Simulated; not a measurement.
Ta, response to strain

The parent structure is Ta in the bcc (W type) structure (space group Im-3m, No. 229; a = 3.320 Å; relaxed with 0.1 eV smearing). Axes: x, y, z lie along the cube axes.

Strains are applied to the cell and any free atomic positions relax; under biaxial strain the out-of-plane vector relaxes too.

Calculations: plane-wave PAW DFT at the PBE level (unnamed code 420 eV), no spin-orbit coupling.

Notes on the quantities. in-plane stress: mean in-plane stress (compression positive); energy relative to the base: free energy F.

```csv
case,in-plane stress,out-of-plane strain,energy relative to the base
base,–,–,0 meV/atom
"biaxial strain −2.50 %, plane normal [001], relaxed out of plane",+6.2 GPa,+3.20 %,+17 meV/atom
"biaxial strain −1.50 %, plane normal [001], relaxed out of plane",+3.6 GPa,+1.87 %,+6.1 meV/atom
"biaxial strain −1.00 %, plane normal [001], relaxed out of plane",+2.4 GPa,+1.24 %,+2.7 meV/atom
"biaxial strain −0.50 %, plane normal [001], relaxed out of plane",___,+0.61 %,+0.7 meV/atom
"biaxial strain +0.50 %, plane normal [001], relaxed out of plane",-1.1 GPa,-0.60 %,+0.6 meV/atom
"biaxial strain +1.00 %, plane normal [001], relaxed out of plane",-2.2 GPa,-1.20 %,___
"biaxial strain +1.50 %, plane normal [001], relaxed out of plane",-3.2 GPa,-1.80 %,+5.6 meV/atom
"biaxial strain +2.50 %, plane normal [001], relaxed out of plane",-4.9 GPa,-3.02 %,+15 meV/atom
"biaxial strain +3.00 %, plane normal [001], relaxed out of plane",-5.5 GPa,-3.67 %,+21 meV/atom
```

Question: What belongs in the blanks?

Answer: 
- biaxial strain −0.50 %, plane normal [001], relaxed out of plane, in-plane stress: +1.2 GPa
- biaxial strain +1.00 %, plane normal [001], relaxed out of plane, energy relative to the base: +2.5 meV/atom

No phonon test of stability was made. All final runs are without spin polarisation.
